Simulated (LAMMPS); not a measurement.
LAMMPS 22 Jul 2025, classical MD, Born-Mayer-Huggins in the Tosi-Fumi form: NaCl, 110592 atoms.

- task = MD, nve
- potential = Born-Mayer-Huggins in the Tosi-Fumi form
- copies of the repeat unit = 24×24×24
- shape (slab and sphere leave vacuum in the box) = bulk
- temperature = 900 K
- steps = 200
- timestep = 2 fs
- neighbor skin = 2 Å
- neigh_modify = every 1 delay 0 check yes
- thermo = 100
- kspace_style = pppm
- kspace_accuracy = 0.0001
- newton = on (default)
- atom_modify sort (bins of 2 Å where set) = 1000 (default)
- comm_style = brick (default)
- kspace_modify = order 5 diff ik (default)
- box = 135.4 × 135.4 × 135.4 Å
- start = generated rock salt lattice, warmed in an untimed run
- compared values = energy and forces of the first step, drift over the run

It runs on a single node (Arm Neoverse V2, 96 cores on 1 socket, no SMT, 1 L3 cache group).

Wall times, medians of two to five repeats, each run alone on the node (launch to exit). Processes are pinned to neighbouring cores unless said otherwise. Build: PyPI wheel: MPICH, OPENMP and OPT packages. Other compilers and libraries give other times. Scratch files lie in a memory file system. A preparatory run goes ahead and isn't timed.

All on 64 ranks. The settings tried, from loose to tight:
- cutoff = 6 Å
- cutoff = 8 Å
- cutoff = 10 Å
- cutoff = 12 Å
- cutoff = 14 Å

The tightest serves as the yardstick; it is not itself proven converged.

Problem. Which is the loosest of these settings from which on the result stays within 1.0 meV/atom in energy (rounded as in the table), 10 meV/Å in forces on 48 atoms, 0.20 meV an atom in drift of the total energy of the tightest, and what does it save?

Solution. Cutoff = 10 Å. It takes 1.7 s instead of 2.8 s. Its energy lies right at the limit, as does that of 12 Å, so a slightly stricter limit would leave only the tightest setting. Forces and drift are well within the limits at every cutoff.

```csv
setting,wall time,difference in energy,difference in forces on 48 atoms,difference in drift of the total energy
cutoff = 6 Å,2.7 s,11 meV/atom,2.2 meV/Å,0.0017 meV an atom
cutoff = 8 Å,1.5 s,4.1 meV/atom,1.6 meV/Å,0.0033 meV an atom
cutoff = 10 Å,1.7 s,1.0 meV/atom,2.8 meV/Å,under 0.001 meV an atom
cutoff = 12 Å,2.1 s,1.0 meV/atom,2.2 meV/Å,under 0.001 meV an atom
cutoff = 14 Å,2.8 s,—,—,—
```

The cutoff also truncates the short-range terms, with no tail correction.
